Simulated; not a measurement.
Results of PBE-D3(BJ) (PAW) for antifluorite K2O.

Numerical settings: plane-wave cutoff 520 eV, 10×10×10 k mesh, Fermi–Dirac smearing 0.01 eV, scalar-relativistic PAW data made under PBE.

Cell (relaxed at this level):

```yaml
crystal:
  lattice:
    - [0.00000, 3.18226, 3.18226]
    - [3.18226, 0.00000, 3.18226]
    - [3.18226, 3.18226, 0.00000]
  atoms:
    - { symbol: K, position: [0.25000, 0.25000, 0.25000] }
    - { symbol: K, position: [0.75000, 0.75000, 0.75000] }
    - { symbol: O, position: [0.00000, 0.00000, 0.00000] }
```

Q: Give the computed bulk modulus B0, band gap, smallest direct gap on the k points sampled and pressure derivative B′ of the bulk modulus.

A: 
- bulk modulus B0 = 30.6 GPa
- band gap = 1.90 eV (indirect)
- smallest direct gap on the k points sampled = 2.42 eV
- pressure derivative B′ of the bulk modulus = 4.4

Computed values are for the static lattice.
